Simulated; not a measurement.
**Se: tensor shear ε_xy = −3.02 %**

Start from Se (space group P3_121, No. 152; a = 4.039 Å, c = 5.121 Å; made of chains). Axes: x lies along a and z along c of the hexagonal cell.

One thing is altered: tensor shear ε_xy = −3.02 % (engineering shear γ = -0.0604); the atoms relax in the strained cell.

Computed with plane-wave PAW DFT at the PBEsol level (unnamed code 420 eV), no spin-orbit coupling. Settings: 9×9×7 k-points, 0.05 eV Fermi–Dirac smearing.

The volume per atom shrinks by 0.02 Å³, from 24.12 Å³ to 24.10 Å³ and the space group changes from P3_121 (No. 152) to P1 (No. 1). The shortest interatomic distance decreases by 0.011 Å to 2.426 Å and the energy goes up by 3.5 meV/atom. The pressure (mean of the normal stresses, compression positive) goes from zero to 0.16 GPa. The stress (xx, yy, zz, yz, xz, xy; compression positive) comes out as (0.20, 0.17, 0.13, -0.11, -0.74, 0.78) GPa.

Final structure:

```yaml
crystal:
  lattice:
    - [4.03942, -0.12199, 0.00000]
    - [-2.12535, 3.55923, 0.00000]
    - [0.00000, 0.00000, 5.12067]
  atoms:
    - { symbol: Se, position: [0.25723, 0.25327, 0.49906] }
    - { symbol: Se, position: [0.74710, 0.99144, 0.83530] }
    - { symbol: Se, position: [0.99567, 0.75528, 0.16564] }
```

No phonon test of stability was made. No dispersion term is included in the PBEsol runs.
